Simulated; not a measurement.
YN (model structure, started from the MnP type, Fm-3m, No. 225, 8 atoms in the cell) was calculated with PBE (plane waves, PAW).

Run with plane-wave cutoff 500 eV, 8×12×6 k mesh (along the axes of the cell as run), Fermi–Dirac smearing 0.05 eV, scalar-relativistic PAW data made under PBE.

Cell (relaxed at this level):

```
YN
1.0
    6.93822     0.00000     0.00000
    0.00000     3.46900     0.00000
    0.00000     0.00000     4.90573
Y N
4 4
Direct
  0.62500   0.25000   0.75000
  0.12500   0.25000   0.75000
  0.37500   0.75000   0.25000
  0.87500   0.75000   0.25000
  0.62500   0.25000   0.25000
  0.12500   0.25000   0.25000
  0.37500   0.75000   0.75000
  0.87500   0.75000   0.75000
```

Q: Give the computed band gap.

A: 
- band gap = 0.21 eV (on the SCF k mesh)

Spin–orbit coupling is not included.

Static lattice: no zero-point or thermal effects.

The result took about 5 core-minutes (a rough figure).

A model structure was made by putting elements into a prototype or built by hand; here it ended with the formula and space group of a phase in our tables.
